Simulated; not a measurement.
## MgTe: pressure series

Consider MgTe in the wurtzite structure (space group P6_3mc, No. 186).

```
CELL_PARAMETERS angstrom
      4.56143     0.00000     0.00000
     -2.28071     3.95031     0.00000
      0.00000     0.00000     7.41192
ATOMIC_POSITIONS crystal
  Mg 0.33333 0.66667 0.99959
  Mg 0.66667 0.33333 0.49959
  Te 0.33333 0.66667 0.37641
  Te 0.66667 0.33333 0.87641
```

Cell and atoms are relaxed at each pressure.

The values are results of PBEsol, PAW, 420 eV (no SOC), not measurements.

Notes on the quantities. enthalpy: H = E + PV relative to the base's energy.

```tsv
variant	enthalpy	band gap	density	electron mass
base	–	2.39 eV	3.78 g/cm³	0.15 mₑ along c, 0.17 mₑ across (at Γ)
pressure −2 GPa	-0.43 eV/atom	2.12 eV	3.55 g/cm³	0.15 mₑ along c, 0.17 mₑ across (at Γ)
pressure −1 GPa	-0.21 eV/atom	2.26 eV	3.67 g/cm³	0.15 mₑ along c, 0.17 mₑ across (at Γ)
pressure 0.9 GPa	+0.19 eV/atom	2.49 eV	3.87 g/cm³	0.16 mₑ along c, 0.17 mₑ across (at Γ)
pressure 2.1 GPa	+0.43 eV/atom	2.62 eV	3.98 g/cm³	0.16 mₑ along c, 0.18 mₑ across (at Γ)
pressure 4.5 GPa	+0.89 eV/atom	2.85 eV	4.18 g/cm³	0.16 mₑ along c, 0.18 mₑ across (at Γ)
pressure 9 GPa	+1.70 eV/atom	2.94 eV	4.50 g/cm³	–
pressure 15 GPa	+2.62 eV/atom	0.71 eV	5.11 g/cm³	0.53 mₑ along c, 0.22 mₑ across (at Γ)
pressure 22.5 GPa	+3.74 eV/atom	0.72 eV	5.48 g/cm³	0.55 mₑ along c, 0.22 mₑ across (at Γ)
pressure 30 GPa	+4.78 eV/atom	0.64 eV	5.81 g/cm³	–
```

From pressure 15 GPa on, the axis ratios lie over 15 % from the base's, so the cell there is far from its starting form. Spin-orbit coupling, missing from the scalar runs, can matter with Te. Load acts through the strain it causes; cell and atoms are relaxed under it. Masses are band curvatures over ±0.01 Å⁻¹ around the edge. No phonon test of stability was made. Tetrahedral semiconductors of this kind turn to denser phases somewhere between about 1 and 50 GPa; those were not computed, so compressed cells here can lie past the real transition. Along this pressure series the structure jumps between pressure 9 GPa and pressure 15 GPa; cells beyond that are another form of it.
